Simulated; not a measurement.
# Mn3Sn under a change: 30 GPa

Base system: Mn3Sn (space group P6_3/mmc, No. 194; a = 5.367 Å, c = 4.246 Å; ferromagnetic).

It is then changed as follows: cell and atoms relaxed at P = 30 GPa.

Method: PBEsol, without spin-orbit coupling. Γ-centred 10×10×11 mesh, Fermi–Dirac width 0.05 eV.

The volume per atom falls by 1.60 Å³ to 11.64 Å³ and the lattice parameter a decreases by 0.233 Å (5.367 Å → 5.133 Å). The c/a ratio goes up by 0.004, from 0.791 to 0.795 and the shortest interatomic distance shrinks by 0.060 Å, from 2.428 Å to 2.368 Å. The band gap is still zero and the magnetic state is still ferromagnetic. The largest site moment drops by 0.3 μB, from 1.6 μB to 1.3 μB.

Final structure:

```yaml
crystal:
  lattice:
    - [5.13320, 0.00000, 0.00000]
    - [-2.56660, 4.44548, 0.00000]
    - [0.00000, 0.00000, 4.07940]
  atoms:
    - { symbol: Mn, position: [0.84620, 0.69241, 0.25000] }
    - { symbol: Mn, position: [0.15380, 0.84620, 0.75000] }
    - { symbol: Mn, position: [0.30759, 0.15380, 0.25000] }
    - { symbol: Mn, position: [0.15380, 0.30759, 0.75000] }
    - { symbol: Mn, position: [0.84620, 0.15380, 0.25000] }
    - { symbol: Mn, position: [0.69241, 0.84620, 0.75000] }
    - { symbol: Sn, position: [0.33333, 0.66667, 0.25000] }
    - { symbol: Sn, position: [0.66667, 0.33333, 0.75000] }
```

Site moments (μB): Mn 1.3, Mn 1.3, Mn 1.3, Mn 1.3, Mn 1.3, Mn 1.3, Sn 0.0, Sn 0.0.

Only a collinear ferromagnetic order was run, unchecked against other starts. Real Mn3Sn is a noncollinear antiferromagnet at ambient pressure, with Mn moments at about 120° to each other in the kagome planes, so the moments and lattice parameters here belong to the ferromagnetic model state. Relaxations keep the symmetry of their start, so a distortion to a lower symmetry or another phase is not found. The cell may lie outside the range where this phase exists.
